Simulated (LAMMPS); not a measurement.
SiO2 (disordered melt or glass, not quartz) at 1320 K and zero pressure, started from the melt, with several potentials, in cells of their own sizes.

Interatomic potentials used:
- SiO.1990.vashishta: classical MD, pair style vashishta, file SiO.1990.vashishta (LAMMPS); P. Vashishta, R. K. Kalia, J. P. Rino, and I. Ebbsjo, Phys. Rev. B 41, 12197 (1990).
- SiO.1994.vashishta: classical MD, pair style vashishta, file SiO.1994.vashishta (LAMMPS); Nakano, Kalia, and Vashishta, J. Non-Crystal. Solids, v. 171, p. 157 (1994)
- ionic pair potential bks1990: classical MD, Buckingham potential of van Beest, Kramer and van Santen, Phys. Rev. Lett. 64, 1955 (1990), used with rigid ions (no shells), PPPM sums, short-range terms cut at 10 Å, modified for these runs by an r^-4 repulsive force inside the short-range force's maximum (LAMMPS)

| potential | state | volume | first peak of g(r), O-Si | coordination number of O by Si | mean phonon frequency | rough cost (ms per atom and simulated ps) |
|---|---|---|---|---|---|---|
| ionic pair potential bks1990 | viscous melt or glass; no diffusion seen in 42 ps | 11.989 ± 0.008 Å³/atom | 1.61 Å, height 12.4 | 2.07 (counted to 2.34 Å) | 18.5 THz | 3 to 10 |
| SiO.1990.vashishta | viscous melt or glass; no diffusion seen in 60 ps | 13.52 ± 0.03 Å³/atom | 1.61 Å, height 15.4 | 1.98 (counted to 2.14 Å) | 19.1 THz | 10 to 30 |
| SiO.1994.vashishta | viscous melt or glass; no diffusion seen in 60 ps | 18.79 ± 0.02 Å³/atom | 1.61 Å, height 19.5 | 1.93 (counted to 2.22 Å) | 18.1 THz | 1 to 3 |

Costs are rough: whole-run CPU time with set-up and analysis, from shared machines, in bands a factor of about three wide.

Caution (row SiO.1990.vashishta): enthalpy drifts during the constant-pressure average: a transition or slow ageing; fluctuation values are void.

States go by the mean squared displacement: a species diffuses where it passes 1.5 Å², still rises and gives D over 1e-6 cm²/s; a crystal has left its structure where atoms lie 0.35 Å off their sites on average or a cubic box changes its shape by 3 %, or the axial ratios of another lie 8 % off the starting cell's, which the potential's own relaxation can also do.

Errors shown are sampling errors alone. With no diffusion seen, the structures are frozen in from the melt: volumes and coordination numbers depend on how each sample was melted and cooled as well as on the potential, and aren't equilibrium values.
